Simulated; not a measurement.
Output of an unnamed-code run (abridged):

```
WARN the atoms were moved onto the symmetric positions of the space group found under crystal.symmetry.tolerance 1.0e-5 (fractional …
WARN dft: RAYON_NUM_THREADS=1 ignored (pool sized by the plan → 1); use --threads N
Pseudopotentials: kind: paw
Pseudopotential: Cd, paw, valence charge 20
Pseudopotential: S, paw, valence charge 6
Crystal: 4 atoms, lattice volume = 100.648 Å³
Basis set: ecut = 420 eV, 1973 PW (Γ), exchange–correlation on 60×60×96 points (8 copies of the dense FFT grid, shifted against one another)
Bands: 32, of which v1, the nominal top of the filled ones, is band 26 counted from 1 (25 counted from 0)
Symmetry: 12 space group operations
Space group: P63mc (ITA 186), of the structure as read, at distance tolerance 4.7e-5 Å
k-points: 24 of 196 (time reversal used)
PAW frozen core: Cd, regenerated for the run's functional, and the local potential with it
PAW frozen core: S, regenerated for the run's functional, and the local potential with it
Initial density: superposition of atomic densities (chi_scale 0.1, normalization cell, long waves kept (reshape's long-wave potential 0.00 eV rms))
Initial wavefunctions: pseudopotential atomic-orbital guess
Eigensolver: davidson
Functional: x = pbesol(κ = 0.804, μ = 0.12345679012345678), c = pbesol(β = 0.046)
SCF iter   1: F=—  HF=-18140.687909 eV  |F-HF|=—  |Δ(HF+E_count)|=         —  Δρ=2.54e-2  dr2=5.00e-1  ethr=3.10e-3  ⟨swp⟩=7.2  Hψ=3433  notcnv=0
all-band conjugate gradients solve this SCF's bands
preconditioner: auto → Resta (q_TF=auto, 2.444 Å⁻¹)
SCF iter   2: F=—  HF=-18140.588727 eV  |F-HF|=—  |Δ(HF+E_count)|=   9.92e-2  Δρ=1.28e-2  dr2=1.29e-1  ethr=9.61e-4  ⟨swp⟩=2.9  Hψ=1393  notcnv=0  defer=40
SCF iter   3: F=—  HF=-18140.576658 eV  |F-HF|=—  |Δ(HF+E_count)|=   1.21e-2  Δρ=4.03e-3  dr2=1.50e-2  ethr=2.47e-4  ⟨swp⟩=2.0  Hψ=917  notcnv=0  defer=40
SCF iter   4: F=—  HF=-18140.576815 eV  |F-HF|=—  |Δ(HF+E_count)|=   1.57e-4  Δρ=8.49e-4  dr2=9.03e-4  ethr=2.89e-5  ⟨swp⟩=2.2  Hψ=1202  notcnv=0  defer=40
SCF iter   5: F=—  HF=-18140.577752 eV  |F-HF|=—  |Δ(HF+E_count)|=   9.37e-4  Δρ=3.24e-4  dr2=1.63e-4  ethr=1.74e-6  ⟨swp⟩=2.5  Hψ=1098  notcnv=0  defer=40
SCF iter   6: F=—  HF=-18140.578022 eV  |F-HF|=—  |Δ(HF+E_count)|=   2.70e-4  Δρ=7.53e-5  dr2=5.75e-6  ethr=3.13e-7  ⟨swp⟩=2.0  Hψ=1217  notcnv=0  defer=40
SCF iter   7: F=—  HF=-18140.578049 eV  |F-HF|=—  |Δ(HF+E_count)|=   2.70e-5  Δρ=1.24e-5  dr2=2.17e-7  ethr=1.11e-8  ⟨swp⟩=2.0  Hψ=1179  notcnv=0  defer=40
SCF iter   8: F=-18140.578050 eV  HF=-18140.578049 eV  |F-HF|=2.09e-8  |Δ(HF+E_count)|=   4.68e-7  Δρ=3.03e-6  dr2=1.40e-8  ethr=1.92e-10  ⟨swp⟩=10.7  Hψ=3648  notcnv=0
SCF 1 converged in 8 iterations: F = -18140.578050 eV  dr2 = 1.40e-8
SCF converged after 8 iterations
Free energy (F): -18140.578050 eV
Harris-Foulkes:  -18140.578049 eV  (|F-HF|=2.09e-8)
Internal energy: -18140.578050 eV  (E = F + TS)
E sigma→0 (E₀):  -18140.578050 eV
Fermi energy:    7.135072 eV
--- Per-component energies (eV) ---
  E_band       = -1026.309690
  E_kinetic    = 1090.788559
  E_local      = -8131.693897  (includes V_loc(G=0)·N_el)
  E_nonlocal   = 315.530884
  E_hartree    = 3693.246252
  E_xc         = -486.360770
  E_vxc        = -555.643217  (∫ρ·V_xc dr)
  E_paw        = -9243.487737  (= ΣΔE_a)
  E_vpaw       = -1131.786242  (= ΣTr[D̂ρ^β])
  E_aug_tail   = 0.000674  (compensation charges beyond the density's cutoff)
  E_ewald      = -5379.409835
  E_core_change = 0.807820  (= ΣΔE_core)
  E_smearing   = -0.000000  (= −TS)
  E_closure    = -0.000000  (closes the sum)
  Σ components = -18140.578050   (vs F -18140.578050, Δ=0.00e0)
--- Forces (eV/Å), atoms counted from 1 ---
  atom   1  Cd    -0.00000000     0.00000000    -0.00342805
  atom   2  Cd    -0.00000000    -0.00000000    -0.00342805
  atom   3  S      0.00000000     0.00000000     0.00341928
  atom   4  S      0.00000000    -0.00000000     0.00341928
  max |Σ_I F_I| component: 1.75e-5 eV/Å
--- Stress (GPa, compression-positive) ---
       -1.103720       0.000000      -0.000000
        0.000000      -1.103720       0.000000
       -0.000000       0.000000      -0.973521
  P = ⅓ Tr σ = -1.0603 GPa (-10.603 kbar)
  The stress holds the Pulay correction. Without it, at fixed plane waves, as pw.x and ABINIT print it: P = -1.0814 GPa
--- Band table (eV; the first three rows and the last of 24) ---
  k-point 0: bands = ["-94.5663", "-94.5663", "-55.6631", "-55.6630", "-55.6630", "-55.6629", "-55.6629", "-55.6625", "-5.6930", "-5.2582", "-1.0490", "-1.0433", "-1.0433", "-0.9609", "-0.9609", "-0.6347", "-0.6347", "-0.5434", "-0.5434", "-0.2069", [...]
  k-point 1: bands = ["-94.5663", "-94.5663", "-55.6630", "-55.6630", "-55.6630", "-55.6629", "-55.6629", "-55.6626", "-5.6280", "-5.3195", "-1.0347", "-1.0347", "-1.0048", "-0.9765", "-0.9765", "-0.6183", "-0.6183", "-0.5537", "-0.5537", "-0.4748", [...]
  k-point 2: bands = ["-94.5663", "-94.5663", "-55.6629", "-55.6629", "-55.6629", "-55.6629", "-55.6628", "-55.6628", "-5.4719", "-5.4719", "-1.0089", "-1.0089", "-1.0089", "-1.0089", "-0.8286", "-0.8286", "-0.5831", "-0.5831", "-0.5831", "-0.5831", [...]
  k-point 23: bands = ["-94.5663", "-94.5663", "-55.6633", "-55.6633", "-55.6632", "-55.6632", "-55.6627", "-55.6627", "-5.1695", "-5.1695", "-0.8744", "-0.8744", "-0.8437", "-0.8437", "-0.6575", "-0.6575", "-0.5931", "-0.5931", "-0.1032", [...]
```

The structure:

```xyz
4
Lattice="2.0762 -3.5961 0.0000 2.0762 3.5961 0.0000 0.0000 0.0000 6.7402" Properties=species:S:1:pos:R:3 pbc="T T T"
Cd     2.0762    -1.1987     3.3701
Cd     2.0762     1.1987     0.0000
S      2.0762    -1.1987     5.9111
S      2.0762     1.1987     2.5410
```

Problem. Reconstruct the input of this run.

Solution. Other spellings and defaults could give the same log, and not every line can be read from it. The input that was run (DFT, PBEsol, plane waves, PAW files made with PBE):

Unnamed-code input:
```yaml
# CdS
crystal:
  lattice:
    - [2.076210, -3.596101, 0.000000]
    - [2.076210, 3.596101, 0.000000]
    - [0.000000, 0.000000, 6.740160]
  atoms:
    - { symbol: Cd, position: [0.666667, 0.333333, 0.500000] }
    - { symbol: Cd, position: [0.333333, 0.666667, 0.000000] }
    - { symbol: S, position: [0.666667, 0.333333, 0.877000] }
    - { symbol: S, position: [0.333333, 0.666667, 0.377000] }
basis:
  ecutwfc: 420.0
kpoints:
  mp_grid: { grid: [7, 7, 4] }
hamiltonian:
  xc: pbesol
  pseudopotentials: { paw: { folder: ./paw }, kind: paw }
scf:
  occupations: { method: fermi_dirac, width: 0.02 }
output:
  forces: true
  eigenvalues: true
  stress: true
```

The starting cell has typed, rounded lattice constants, without a prior relaxation at this level. Its lattice was rescaled by up to half a per cent. The unnamed code's pressure includes its estimate of the finite-basis (Pulay) stress.

The unnamed code is a program for electronic structure.
